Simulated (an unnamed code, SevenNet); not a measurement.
For WS2 (R3m, No. 160, 3 atoms in the cell; start mp-9813; the layered 3R polytype; the common 2H polytype has another space group), the machine-learned potential SevenNet-0 (trained on PBE and PBE+U data) gives:

* **equilibrium lattice constant a**: 3.188 Å
* **c axis length**: 23.411 Å

**Question.** What does PBEsol (plane waves, PAW; the unnamed code) give for the same quantities?

**Answer.** 
- lattice constant a: 3.147 Å (shrinks by 1.3 %)
- lattice parameter c: 19.135 Å (shrinks by 18 %)

Changes are worked out from the printed values.

Unless a cell is named, each level is at its own relaxed cell (SevenNet-0 22.89, PBEsol 18.24 Å³/atom).

Levels without +SOC leave out spin–orbit coupling, which shifts energies and cells of such heavy elements.

The crystal itself was run without spin with PBEsol; a magnetic state was not tried in these runs.

Caveats: the S–W–S layers are nearly the same at both levels, and the difference in c lies in the van der Waals gap between them, for which neither PBEsol nor SevenNet-0's training data has a dispersion correction, so c is poorly fixed; the relaxation could not lower the start's symmetry, so the cell can be a saddle point above a distorted one (SevenNet-0, PBEsol). The unnamed code's density-functional and Hartree–Fock values are scalar-relativistic unless marked +SOC, with PAW data made under PBE.

A start named mp-… is a Materials Project structure, which need not be a measured phase.
